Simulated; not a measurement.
Start from Ge₂Sb₂Te₅ in the Petrov stacking, with Ge in the outer and Sb in the inner cation layers of each block (space group P-3m1, No. 164; a = 4.2133 Å, c = 17.6894 Å). Other stackings with the same space group exist and can have another gap. Axes: x lies along a and z along c of the hexagonal cell.

Computed with DFT with r2SCAN+rVV10, PAW potentials and a 500 eV plane-wave cutoff, no spin-orbit coupling.

Before the change:

| Quantity | Result |
|---|---|
| Pressure | 0.0 GPa |
| Volume per atom | 30.22 Å³ |
| Band gap | zero |

One thing is altered: biaxial strain −1.15 %, plane normal [001], relaxed out of plane (Cartesian); in-plane vectors clamped, the third vector and the atoms free.

Q: What happens to the pressure, volume per atom and band gap?

A: The pressure (mean of the normal stresses, compression positive) goes from zero to 0.6 GPa; the volume per atom decreases by 0.294 Å³ (30.22 Å³ → 29.92 Å³); the band gap is still zero.

With Sb and Te present, leaving out spin-orbit coupling can change the band edges. No phonon test of stability was made. All final runs are without spin polarisation. The zero or small gap of Ge2Sb2Te5 can change with the level of theory.
